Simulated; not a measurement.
Consider the surface energy of the Pb(111) slab, the mean of its two faces. Reaction: 5 Pb (fcc) → cell A.

Cell A: a slab of Pb (fcc, Fm-3m) cut along (111), 5 atoms, hexagonal cell of 3.51 Å (10.6 Å²), symmetry P-3m1, 11.2 Å thick under 16 Å of vacuum, in-plane vectors held at the crystal's; planes from bottom to top: Pb × 5; all atoms within 0.5 Å of the crystal's sites, so no reconstruction; spin state with PBE: run without spin, k-point mesh 15×15×1.
```
CELL_PARAMETERS angstrom
      3.50663     0.00000     0.00000
      1.75332     3.03683     0.00000
      0.00000     0.00000    27.45262
ATOMIC_POSITIONS crystal
  Pb 0.00000 0.00000 0.29574
  Pb 0.33333 0.33333 0.39511
  Pb 0.66667 0.66667 0.50000
  Pb 0.00000 0.00000 0.60489
  Pb 0.33333 0.33333 0.70426
```

Reference: Pb (fcc, Fm-3m), 1 atom in the cell, a perfect crystal on lattice vectors that match the other cells', k-point mesh 15×15×16 on the run's own vectors.

Computed with an electronic-structure code (plane waves, PAW), the program's default PAW set, cutoff 420 eV, 500 eV for r2SCAN. The structures are at rest with PBE+D3(BJ), within the held lattices; other levels are single points on them. Neutral cells; Fermi-Dirac smearing of at most 0.10 eV in the solids, energies taken to zero width. The lattices are those relaxed with PBE+D3(BJ), so at other levels the solids can be strained, which adds to the spread. A dispersion term (D3(BJ), or D4 for r2SCAN) was computed beside these levels and is taken off wherever the name lacks it. Static lattices, no vibrational contributions. No structure search was made; lower ones may exist. Spin-orbit coupling is left out. Values are for these cell sizes.

Task: Estimate the value that r2SCAN returns for this input.

Result: 0.31 J/m², for 5 Pb (fcc) → cell A.

Task: List the value at the remaining levels and say how far they part.

Result: 
```
Functional  value (J/m²)  less r2SCAN
----------  ------------  -----------
PBE+D3(BJ)          0.54         0.23
r2SCAN+D4           0.41         0.10
```

The levels span 0.23 J/m², from r2SCAN (0.31) to PBE+D3(BJ) (0.54).

The program is an electronic-structure code.
